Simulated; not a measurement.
```
CELL_PARAMETERS angstrom
     -0.05138     2.79372     2.87279
      2.79372    -0.05138     2.87279
      2.74234     2.74234     0.00000
ATOMIC_POSITIONS crystal
  Ge 0.99729 0.99729 0.00271
  Ge 0.25271 0.25271 0.24729
```

Computed with r2SCAN with spin-orbit coupling, rigid bands (plane waves, PAW). Condition of this run: uniaxial stress along [110] of 4.2 GPa (compression positive) (the target of the relaxation). How the cell was made: cell and atoms relaxed with PBEsol, then loaded as said.

### Question
Is this a good metal at this level?

### Answer
No. No gap is resolved, and few carriers conduct, as in a semimetal or a zero-gap semiconductor. N(E_F) = 0.0106 states/eV a cell at 300 K and the Drude plasma energy along the Cartesian x axis is 0.33 eV, far under that of a simple or noble metal.
